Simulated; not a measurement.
## Band offsets of CdS against BeTe

Offsets in eV, CdS less BeTe, by the potential line-up in superlattices of n layers of BeTe and m of CdS; some other periods and cells without a usable line-up are left out; in (001) cells, left-anion means that both interfaces join Te to Cd, left-cation that both join Be to S, and plain that there is one of each; lattices are PBE's; HSE06 edges stand on the PBE line-up; where a layer carries a field, the mean of both interfaces. Materials are held in the type named, stable or not.

Methods: PBE (plane waves to 420 eV, PAW); HSE06 (plane waves to 420 eV, PAW). Geometries and values that name no level are of the first. Spin–orbit coupling is left out; with elements this heavy it can move edges by tenths of an eV. HSE06 ran on meshes of its own (5×5×4, 5×5×3, 5×4×5, 6×6×2); its edges and gaps are taken over the mesh and over extra points off it, mostly where PBE has its edges.

```
type and plane         in-plane lattice  n/m   interfaces  ΔEv PBE  ΔEc PBE  ΔEv HSE06  ΔEc HSE06
---------------------  ----------------  ---  -----------  -------  -------  ---------  ---------
(1) zinc blende (001)              BeTe  6/6   left-anion    -0.87    -1.93      -1.06      -1.78
(2) zinc blende (001)              BeTe  6/6  left-cation    -0.85    -1.91      -1.04      -1.77
(3) zinc blende (001)              BeTe  6/6        plain    -0.85    -1.91      -1.04      -1.77
(4) zinc blende (001)               CdS  6/6   left-anion    -1.03    -1.60      -1.23      -1.45
(5) zinc blende (001)               CdS  6/6  left-cation    -0.96    -1.53      -1.16      -1.38
(6) zinc blende (001)               CdS  6/6        plain      [?]      [?]        [?]        [?]
(7) zinc blende (110)              BeTe  7/7        plain    -0.81    -1.90      -1.01      -1.76
(8) zinc blende (110)               CdS  7/7        plain    -1.12    -1.94      -1.31      -1.81
(9) zinc blende (111)               CdS  4/5        plain    -0.89    -1.74      -1.08      -1.60
```

Problem. Fill in the missing entries.

Solution. 
- (6) zinc blende (001), ΔEv PBE: -1.00
- (6) zinc blende (001), ΔEc PBE: -1.56
- (6) zinc blende (001), ΔEv HSE06: -1.19
- (6) zinc blende (001), ΔEc HSE06: -1.41
